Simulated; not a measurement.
**How a calculation on a (110) slab of Al (cut from a parent of space group no. 225; 12 atoms in the cell) responds to its settings**

```
CELL_PARAMETERS angstrom
      4.10719     0.00000     0.00000
      0.00000     5.80844     0.00000
      0.00000     0.00000    19.13980
ATOMIC_POSITIONS crystal
  Al 0.00000 0.45833 0.38809
  Al 0.50000 0.20833 0.31348
  Al 0.50000 0.70833 0.31348
  Al 0.00000 0.95833 0.38809
  Al 0.00000 0.95833 0.53730
  Al 0.50000 0.70833 0.46270
  Al 0.50000 0.20833 0.46270
  Al 0.00000 0.45833 0.53730
  Al 0.00000 0.45833 0.68652
  Al 0.50000 0.20833 0.61191
  Al 0.50000 0.70833 0.61191
  Al 0.00000 0.95833 0.68652
```

Base run A: PBE, PAW files, self-consistent single point.

Its settings: kpoints.mp_grid.grid = 11 8 1; hamiltonian.xc = pbe; hamiltonian.pseudopotentials = {kind: paw} (the program's default PAW files); scf.occupations.method = cold; scf.occupations.width = 0.0037 Ry.

The starting cell comes from a database of computed structures (which also holds hypothetical and non-ambient phases and stackings), without a prior relaxation at this level. The slab is cut from that crystal, and its faces are unrelaxed. Its lattice was rescaled in the plane by a random factor within 2.5 % of one.

ΔF is the free energy per atom less that of run A. 

```
run  scf.occupations.method, scf.occupations.width  ΔF (meV/atom)  largest force (eV/Å)  TS (meV/atom)
---  ---------------------------------------------  -------------  --------------------  -------------
A                                  cold, 0.0037 Ry           0.00                 0.368            0.1
B                              gaussian, 0.0037 Ry          -0.29                 0.365            0.7
C                               gaussian, 0.022 Ry          -12.0                 0.340           23.9
D                           fermi_dirac, 0.0073 Ry           -8.7                 0.345           17.3
E                           fermi_dirac, 0.0147 Ry          -34.6                 0.315           67.4
F                     methfessel_paxton, 0.0073 Ry           0.06                 0.363            0.0
G                     methfessel_paxton, 0.0147 Ry           0.05                 0.359            0.1
H                                   cold, 0.022 Ry          -0.69                 0.357            2.1
```

Run E against A: The free energy drops by 34.6 meV/atom and the largest force goes from 0.368 to 0.315 eV/Å.

Run C against A: The free energy goes down by 12.0 meV/atom and the largest force goes from 0.368 to 0.340 eV/Å.

Keys are those of the program.
